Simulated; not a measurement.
A geometry from early in the relaxation of O on the (100) surface of silicon (p(2x2) alternately buckled dimers; a constructed slab, bottom: dihydride, held), one in a cell of 60 Å², started at the site 'bridge Si-Si (span 2.2 Å)'.

```yaml
crystal:
  lattice:
    - [7.73575, 0.00000, 0.00000]
    - [0.00000, 7.73575, 0.00000]
    - [0.00000, 0.00000, 30.00000]
  atoms:
    - { symbol: Si, position: [0.25000, 0.00000, 0.35325] }
    - { symbol: Si, position: [0.75000, 0.00000, 0.35325] }
    - { symbol: Si, position: [0.25000, 0.50000, 0.35325] }
    - { symbol: Si, position: [0.75000, 0.50000, 0.35325] }
    - { symbol: Si, position: [0.25000, 0.25000, 0.39883] }
    - { symbol: Si, position: [0.75000, 0.25000, 0.39883] }
    - { symbol: Si, position: [0.25000, 0.75000, 0.39883] }
    - { symbol: Si, position: [0.75000, 0.75000, 0.39883] }
    - { symbol: Si, position: [0.99745, 0.25008, 0.44428] }
    - { symbol: Si, position: [0.50255, 0.24992, 0.44428] }
    - { symbol: Si, position: [0.99745, 0.74992, 0.44428] }
    - { symbol: Si, position: [0.50255, 0.75009, 0.44428] }
    - { symbol: Si, position: [0.99089, 0.00000, 0.48978] }
    - { symbol: Si, position: [0.50223, 0.00000, 0.48982] }
    - { symbol: Si, position: [0.99664, 0.50000, 0.48969] }
    - { symbol: Si, position: [0.50760, 0.50000, 0.49008] }
    - { symbol: Si, position: [0.24589, 0.00000, 0.53189] }
    - { symbol: Si, position: [0.74540, 0.00000, 0.53875] }
    - { symbol: Si, position: [0.25101, 0.50000, 0.53234] }
    - { symbol: Si, position: [0.75396, 0.50000, 0.53869] }
    - { symbol: Si, position: [0.25085, 0.24868, 0.57693] }
    - { symbol: Si, position: [0.74768, 0.25015, 0.58580] }
    - { symbol: Si, position: [0.25085, 0.75132, 0.57693] }
    - { symbol: Si, position: [0.74768, 0.74985, 0.58580] }
    - { symbol: Si, position: [0.01083, 0.24120, 0.62777] }
    - { symbol: Si, position: [0.48557, 0.26567, 0.62813] }
    - { symbol: Si, position: [0.01083, 0.75880, 0.62777] }
    - { symbol: Si, position: [0.48557, 0.73433, 0.62813] }
    - { symbol: Si, position: [0.08727, 0.00000, 0.67299] }
    - { symbol: Si, position: [0.37780, 0.00000, 0.65362] }
    - { symbol: Si, position: [0.13473, 0.50000, 0.65150] }
    - { symbol: Si, position: [0.41947, 0.50000, 0.67725] }
    - { symbol: H, position: [0.39698, 0.00000, 0.32167] }
    - { symbol: H, position: [0.10302, 0.00000, 0.32167] }
    - { symbol: H, position: [0.89698, 0.00000, 0.32167] }
    - { symbol: H, position: [0.60302, 0.00000, 0.32167] }
    - { symbol: H, position: [0.39698, 0.50000, 0.32167] }
    - { symbol: H, position: [0.10302, 0.50000, 0.32167] }
    - { symbol: H, position: [0.89698, 0.50000, 0.32167] }
    - { symbol: H, position: [0.60302, 0.50000, 0.32167] }
    - { symbol: O, position: [0.22757, 0.00000, 0.71823] }
```

Set-up: 41 atoms, 10.6 Å thick at the start with caps and adatoms under the adsorbate (thin: gaps and levels are the slab's own); mesh 3x3x1; 0.01 eV smearing; dipole correction on; one frame; symmetry of the start imposed; spin-polarised, no spin-orbit, no U, no dispersion correction.

### Question
Which of the free atoms feel forces over three tenths of the largest with PBE, and what are they? Held atoms (counted from 1): 1, 2, 3, 4, 5, 6, 7, 8, 9, 10, 11, 12, 33, 34, 35, 36, 37, 38, 39, 40.

### Answer


```tsv
atom	Fx (eV/Å)	Fy	Fz
O41	-0.58	0.00	-2.69
Si29	1.57	0.00	0.58
Si30	-0.52	0.00	1.30
```
